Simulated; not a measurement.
Results of r²SCAN (plane waves, PAW) for CrPbO3 (Pm-3m, No. 221; start mp-22364).

Run with plane-wave cutoff 560 eV, 14×14×14 k mesh, Fermi–Dirac smearing 0.05 eV, spin-polarised start, scalar-relativistic PAW data made under PBE.

Cell (relaxed with PBEsol):

```xyz
5
Lattice="3.8268 0.0000 0.0000 0.0000 3.8268 0.0000 0.0000 0.0000 3.8268" Properties=species:S:1:pos:R:3 pbc="T T T"
Cr     0.0000     0.0000     0.0000
Pb     1.9134     1.9134     1.9134
O      0.0000     0.0000     1.9134
O      1.9134     0.0000     0.0000
O      0.0000     1.9134     0.0000
```

What does this level give for the magnetic moment (largest site, within a sphere)?


magnetic moment (largest site, within a sphere): 1.83 μB

Note: the magnetic order is ferromagnetic, the only one that a cell with a single Cr allows, and was assumed, not searched for or taken from measurement; cell and atoms aren't relaxed at this level (pressure 3.4 GPa); functionals without U or exact exchange can leave correlated insulators metallic, so the missing gap need not be real.

Moments are spin moments.

Spin–orbit coupling is not included; it can shift volumes and moduli of such heavy elements.

Computed values are for the static lattice.

A start named mp-… is a Materials Project structure, which can be a computed phase never made.
